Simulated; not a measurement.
A structure of Ru-slab on Al2O3(0001)-slab (a run towards one local minimum of the spacing) (layers strained to one cell) off equilibrium:

```yaml
crystal:
  lattice:
    - [4.87103, 0.00000, 0.00000]
    - [-2.43552, 4.21844, 0.00000]
    - [0.00000, 0.00000, 35.06500]
  atoms:
    - { symbol: Al, position: [0.00000, 0.00000, 0.31905] }
    - { symbol: Al, position: [0.66667, 0.33333, 0.25667] }
    - { symbol: Al, position: [0.33333, 0.66667, 0.30498] }
    - { symbol: Al, position: [0.66667, 0.33333, 0.36736] }
    - { symbol: O, position: [0.69380, 0.00000, 0.28082] }
    - { symbol: O, position: [0.30620, 0.30620, 0.28082] }
    - { symbol: O, position: [0.63953, 0.66667, 0.34321] }
    - { symbol: O, position: [0.33333, 0.97286, 0.34321] }
    - { symbol: O, position: [0.02714, 0.36047, 0.34321] }
    - { symbol: O, position: [0.00000, 0.69380, 0.28082] }
    - { symbol: Al, position: [0.66667, 0.33333, 0.44382] }
    - { symbol: Al, position: [0.33333, 0.66667, 0.38144] }
    - { symbol: Al, position: [0.00000, 0.00000, 0.42975] }
    - { symbol: Al, position: [0.33333, 0.66667, 0.49213] }
    - { symbol: O, position: [0.36047, 0.33333, 0.40559] }
    - { symbol: O, position: [0.97286, 0.63953, 0.40559] }
    - { symbol: O, position: [0.30620, 0.00000, 0.46798] }
    - { symbol: O, position: [0.00000, 0.30620, 0.46798] }
    - { symbol: O, position: [0.69380, 0.69380, 0.46798] }
    - { symbol: O, position: [0.66667, 0.02714, 0.40559] }
    - { symbol: Ru, position: [0.66667, 0.33333, 0.56066] }
    - { symbol: Ru, position: [0.00000, 0.00000, 0.56066] }
    - { symbol: Ru, position: [0.33333, 0.66667, 0.56066] }
    - { symbol: Ru, position: [0.66667, 0.00000, 0.62155] }
    - { symbol: Ru, position: [0.00000, 0.66667, 0.62155] }
    - { symbol: Ru, position: [0.33333, 0.33333, 0.62155] }
    - { symbol: Ru, position: [0.66667, 0.33333, 0.68244] }
    - { symbol: Ru, position: [0.00000, 0.00000, 0.68244] }
    - { symbol: Ru, position: [0.33333, 0.66667, 0.68244] }
    - { symbol: Ru, position: [0.66667, 0.00000, 0.74332] }
    - { symbol: Ru, position: [0.00000, 0.66667, 0.74332] }
    - { symbol: Ru, position: [0.33333, 0.33333, 0.74332] }
```

Calculation: PBE+D3(BJ) (plane waves to 420 eV, PAW). Scalar-relativistic, without spin–orbit coupling; the runs are not spin-polarised. Its k-point mesh 8×8×1, Fermi–Dirac width 0.05 eV. A dipole correction is on.

What forces act on the atoms (eV/Å, in the order given)?


```
atom      Fx      Fy      Fz
----  ------  ------  ------
Al1    0.000   0.000  -1.688
Al2    0.000   0.000   6.757
Al3    0.000   0.000  -0.694
Al4    0.000   0.000  -0.027
O5    -1.887   0.587  -1.236
O6     1.452   1.341  -1.236
O7    -0.011   0.157   0.029
O8    -0.131  -0.088   0.029
O9     0.142  -0.069   0.029
O10    0.435  -1.928  -1.236
Al11   0.000   0.000   0.755
Al12   0.000   0.000   0.300
Al13   0.000   0.000   1.957
Al14   0.000   0.000  -4.193
O15   -0.005   0.007  -0.257
O16    0.009   0.001  -0.257
O17    1.444  -0.171   0.396
O18   -0.574   1.336   0.396
O19   -0.870  -1.165   0.396
O20   -0.004  -0.008  -0.257
Ru21   0.000   0.000   0.583
Ru22   0.000   0.000   0.381
Ru23   0.000   0.000   2.668
Ru24  -0.035  -0.070  -0.497
Ru25   0.078   0.005  -0.497
Ru26  -0.043   0.065  -0.497
Ru27   0.000   0.000   0.507
Ru28   0.000   0.000   0.512
Ru29   0.000   0.000   0.408
Ru30  -0.021  -0.034  -1.178
Ru31   0.041  -0.001  -1.178
Ru32  -0.019   0.036  -1.178
```
